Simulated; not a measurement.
The reference is BeS in the zinc blende structure (space group F-43m, No. 216; a = 4.876 Å). Axes: x, y, z lie along the cube axes.

All numbers come from PBE (plane waves to 420 eV, PAW, no spin-orbit coupling).

Strains are applied to the cell and any free atomic positions relax; under biaxial strain the out-of-plane vector relaxes too.

One change was made to it. Results:

The valence-band top at Γ (three highest levels, from the VBM) changes from 0.00, 0.00, 0.00 eV to 0.00, 0.00, -0.14 eV; the shortest interatomic distance drops by 0.0188 Å, from 2.111 Å to 2.093 Å; the energy rises by 3.3 meV/atom; the smallest direct gap shrinks by 0.22 eV, from 5.61 eV to 5.39 eV.

Problem. What was done to the base?
A) biaxial strain −0.42 %, plane normal [111], relaxed out of plane
B) biaxial strain −0.83 %, plane normal [111], relaxed out of plane
C) biaxial strain −1.25 %, plane normal [111], relaxed out of plane
D) biaxial strain +2.08 %, plane normal [111], relaxed out of plane

Solution. C, biaxial strain −1.25 %, plane normal [111], relaxed out of plane. For comparison, the valence-band top at Γ in the other runs: biaxial strain −0.83 %, plane normal [111], relaxed out of plane gives 0.00, 0.00, -0.09 eV; biaxial strain −0.42 %, plane normal [111], relaxed out of plane gives 0.00, 0.00, -0.04 eV; biaxial strain +2.08 %, plane normal [111], relaxed out of plane gives 0.00, -0.17, -0.17 eV.

Whether these cells are dynamically stable was not tested.

The program is a quantum-chemistry and plane-wave code.
